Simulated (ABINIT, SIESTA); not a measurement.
# Equation of state of hcp Be (space group 194): energy against volume (SIESTA, PBE)

```xyz
2
Lattice="2.1985 0.0000 0.0000 -1.0993 1.9040 0.0000 0.0000 0.0000 3.4370" Properties=species:S:1:pos:R:3 pbc="T T T"
Be     1.0993     0.6347     2.5778
Be     0.0000     1.2693     0.8593
```

Computed with GGA PBE, numerical atomic orbitals DZP, PseudoDojo PBE standard norm-conserving potentials (rewritten from UPF to PSML) (SIESTA). Settings: XC.functional = GGA; XC.authors = PBE; potentials = PseudoDojo PBE standard; PAO.BasisSize = DZP; PAO.EnergyShift = 0.005 Ry; MeshCutoff = 390 Ry; kgrid.MonkhorstPack = 34 34 18; OccupationFunction = FD; ElectronicTemperature = 50 meV; PAO.Polarization.NonPerturbative = true; MaxSCFIterations = 150; SCF.Mixer.Method = Pulay; SCF.Mixer.Weight = 0.25; SCF.Mixer.History = 8; SCF.DM.Tolerance = 1.0E-05. The cell above is the first row's. The rows scale it uniformly. In all rows fractional positions and the k mesh are held. E is the free energy at the stated smearing, counted from the lowest row.

```csv
V (Å^3/atom),E (meV/atom)
7.1938,36.24
7.3501,22.54
7.5065,12.31
7.6629,5.30
7.8193,1.24
7.9757,0.00
8.1321,1.37
8.2885,5.21
8.4448,?
```

The 8 complete rows are fitted with the third-order Birch-Murnaghan form, a cubic in V^(-2/3), E against V. With u = V^(-2/3) - 0.256, the rows have u = 0.012346, 0.008528, 0.004840, 0.001279, -0.002163, -0.005492, -0.008715, -0.011835. Least squares gives E = 3.455 + 1276.64·u + 116072·u² - 360321·u³. Residuals (row less fit): 0.010, -0.020, -0.002, 0.023, 0.000, -0.004, -0.013, 0.009; standard error 0.018 (degrees of freedom: 4). Its minimum lies at u = -0.005365, so V0 = (0.250635)^(-3/2) = 7.970. There d²E/du² = 243700 and d³E/du³ = -2162000, so B0 = (4/9) × 7.970^(-7/3) × 243700 × 0.160218 = 137 GPa (the last factor turns the table's units into GPa), and B0' = 4 + (2/3) × 0.250635 × (-2162000)/243700 = 2.5. The program's pressures in the fitted runs (not shown) pass through zero at V = 7.97, 0.02 % from this V0.

Problem. Predict the withheld E at V = 8.4448 from the fit, and compare with the calculation.

Solution. u = -0.014858, so E = 3.455 + 1276.64 × (-0.014858) + 116072 × (-0.014858)² - 360321 × (-0.014858)³ = 11.293 meV/atom. The calculation gives 11.38 meV/atom, 0.087 meV/atom above the prediction (0.2 % of the range of E in the table). The row lies outside the fitted rows, so this is an extrapolation. From the scatter of the fitted rows alone, a prediction at this place has a standard error of 0.044 meV/atom, so the miss is 2.0 times that.

Carrying the step between the two nearest rows on in a straight line would have given 9.05, off by 2.33; series whose last step already gives the withheld value aren't shown. The reference cell has the volume at which an earlier scan in this program and functional put its minimum by a fit (its basis settings may differ); axis ratios and inner coordinates come from a measured-size cell. The runs keep the symmetry of the cell, so they don't test it for distortions. A plane-wave scan with the same functional (ABINIT, PseudoDojo) gives V0 = 7.97 Å^3/atom and B0 = 124 GPa; a Birch-Murnaghan fit to all rows here lies 0.0 % from it in V0 and 11 % in B0; the two differ in basis, and may differ in potentials and mesh. Values carry the incompleteness of an atom-centred basis. The shape of the cell and the inner coordinates aren't relaxed, so V0 and B0 belong to this uniform scaling; a relaxed crystal lies no higher in energy and is usually softer. Cutoffs and mesh are single choices, not tested for convergence of this quantity. Series with a scatter that would blur these digits, or in which a gap closes, are not shown. Nor are scans whose minimum lies at an end fitted in this form.
